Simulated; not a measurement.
Take TiB$_{2}$ (space group P6/mmm, No. 191; relaxed with 0.1 eV smearing) as the base.

```yaml
crystal:
  lattice:
    - [3.03223, 0.00000, 0.00000]
    - [-1.51612, 2.62599, 0.00000]
    - [0.00000, 0.00000, 3.22374]
  atoms:
    - { symbol: Ti, position: [0.00000, 0.00000, 0.00000] }
    - { symbol: B, position: [0.33333, 0.66667, 0.50000] }
    - { symbol: B, position: [0.66667, 0.33333, 0.50000] }
```

Cartesian axes are those of the cell as printed.

The values are results of plane-wave PAW DFT at the PBE level (unnamed code 420 eV), no spin-orbit coupling, earlier PAW set, not measurements.

Base values:

```
Property   Result
--------  -------
Pressure  0.0 GPa
```

Now apply this change: the cell is stretched by 2.41 % along y with no lateral relaxation, atoms relaxed at fixed cell.

Problem. What happens to the pressure and energy relative to the base?

Solution. The pressure (mean of the normal stresses, compression positive) goes from zero to -6.1 GPa; the energy goes up by 9.6 meV/atom.

The cells carry an imposed strain or load. Stability against distortions was not tested. All final runs are without spin polarisation.
